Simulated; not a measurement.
Structure of molten germanium selenide (Ge24Se36) (periodic cell): The frame is taken from the liquid, at a set temperature of 1300 K (mean kinetic temperature of the stretch 1268 K), run with the CHGNet potential and a short-range wall. The volume is set by the preparation, not predicted. It is a model cell: composition and starting density were chosen by hand, and all elements were melted together. Levels lie close to the Fermi energy in this frame, and no moments were tried. The stretch lasted under a few ps.

```
Ge2Se3
1.0
   11.98735     0.00000     0.00000
    0.00000    11.98735     0.00000
    0.00000     0.00000    11.98735
Ge Se
24 36
Direct
  0.20765   0.31574   0.05116
  0.11281   0.67782   0.13405
  0.87048   0.51880   0.71209
  0.09841   0.22422   0.70209
  0.81650   0.33601   0.22555
  0.98367   0.85215   0.85888
  0.38551   0.72698   0.60287
  0.62621   0.31348   0.10684
  0.75587   0.05335   0.70636
  0.25126   0.42274   0.51339
  0.75795   0.87068   0.16503
  0.60868   0.87554   0.92584
  0.20900   0.90958   0.80764
  0.40658   0.68906   0.40002
  0.96194   0.21726   0.52624
  0.90374   0.84449   0.49176
  0.55567   0.45604   0.70929
  0.42792   0.15457   0.50850
  0.46039   0.20610   0.16345
  0.62179   0.58990   0.25035
  0.41593   0.51950   0.94367
  0.14597   0.43107   0.27828
  0.58017   0.93042   0.45936
  0.11875   0.86392   0.38636
  0.52141   0.72048   0.02025
  0.79847   0.50876   0.31999
  0.30240   0.69369   0.78639
  0.92613   0.62769   0.54520
  0.91992   0.79160   0.08454
  0.70544   0.80267   0.37750
  0.78808   0.26337   0.99148
  0.35821   0.47303   0.75140
  0.04867   0.25096   0.23971
  0.02174   0.67528   0.74830
  0.05660   0.38662   0.56631
  0.16743   0.82294   0.02842
  0.03997   0.42658   0.93112
  0.76545   0.54369   0.09366
  0.54667   0.61409   0.56248
  0.14856   0.12555   0.46203
  0.08604   0.64245   0.31659
  0.33824   0.24209   0.91988
  0.05381   0.22109   0.97063
  0.56827   0.27779   0.41708
  0.03756   0.01751   0.69154
  0.32864   0.22614   0.65330
  0.56408   0.05447   0.80800
  0.27860   0.23468   0.26074
  0.65810   0.14898   0.21999
  0.77943   0.04204   0.49885
  0.47681   0.47295   0.35732
  0.32200   0.93325   0.61745
  0.27085   0.52281   0.13802
  0.24241   0.60791   0.49804
  0.69957   0.34194   0.65205
  0.30378   0.98028   0.95424
  0.60047   0.61893   0.82122
  0.01399   0.99015   0.30245
  0.76298   0.84211   0.78824
  0.39643   0.86571   0.31840
```

Computed with PBE, scalar-relativistic without spin-orbit coupling, PAW (unnamed code default set, large-core Se) (plane waves to 420 eV). Sampling: one k-point at (1/4, 1/4, 1/4); Fermi-Dirac width 0.1 eV; no spin polarisation. One k-point is coarse where levels lie close to the Fermi energy, as here: forces can move by some tenths of an eV/Å on a denser mesh.

**Question.** What static pressure (without the ions' kinetic part) does the frame have on this sampling and cutoff?

**Answer.** 1.49 GPa

**Question.** Predict the force on each atom.

**Answer.** 
```tsv
atom	Fx	Fy	Fz
Ge1	0.54	0.29	-0.02
Ge2	-0.11	-1.51	-0.49
Ge3	0.00	-0.09	0.41
Ge4	0.79	-0.50	1.28
Ge5	0.48	-1.45	-1.11
Ge6	-0.85	-0.11	-0.17
Ge7	-0.59	1.32	1.79
Ge8	0.93	1.12	-1.12
Ge9	-0.03	-0.31	1.17
Ge10	1.07	-2.73	-0.64
Ge11	-0.31	0.39	-0.20
Ge12	0.55	1.34	-0.28
Ge13	0.09	-0.82	-2.40
Ge14	0.66	-0.73	-1.72
Ge15	-0.20	-1.50	-0.99
Ge16	-0.49	0.47	-0.09
Ge17	0.46	0.64	-0.29
Ge18	0.62	-1.22	-1.43
Ge19	-0.76	-0.33	-0.48
Ge20	-0.20	0.55	-0.23
Ge21	0.53	0.43	0.57
Ge22	0.51	-0.47	1.07
Ge23	-0.75	0.95	0.55
Ge24	1.26	-1.33	1.28
Se25	-0.09	0.12	0.19
Se26	0.70	1.43	0.85
Se27	-0.05	-0.02	0.44
Se28	-0.39	0.10	0.21
Se29	-0.56	-0.04	-0.06
Se30	1.22	-1.04	-0.96
Se31	-0.48	0.15	0.34
Se32	-1.10	-0.67	-0.66
Se33	-1.00	0.86	0.04
Se34	0.04	-0.07	-0.27
Se35	-0.51	1.84	0.39
Se36	0.88	1.24	-0.58
Se37	0.28	-1.19	0.11
Se38	-0.26	-0.36	0.60
Se39	0.73	0.12	0.75
Se40	-0.55	-0.08	0.41
Se41	-1.04	0.71	0.81
Se42	0.88	0.09	0.32
Se43	-1.09	0.55	-0.83
Se44	-0.13	0.71	0.12
Se45	-0.16	-0.20	0.18
Se46	-0.77	0.58	1.15
Se47	-0.02	-0.57	0.09
Se48	-0.29	-0.22	-0.04
Se49	0.20	-1.27	0.83
Se50	-0.41	-0.40	-0.05
Se51	0.18	-0.84	-0.34
Se52	0.21	-0.56	0.22
Se53	0.15	0.12	-0.56
Se54	-1.06	2.89	0.25
Se55	-0.08	-0.54	-0.17
Se56	0.82	1.00	1.09
Se57	0.40	-0.66	0.22
Se58	-1.21	1.15	-1.13
Se59	0.41	0.33	-0.33
Se60	-0.03	0.32	-0.08
```
(forces in eV/Å)
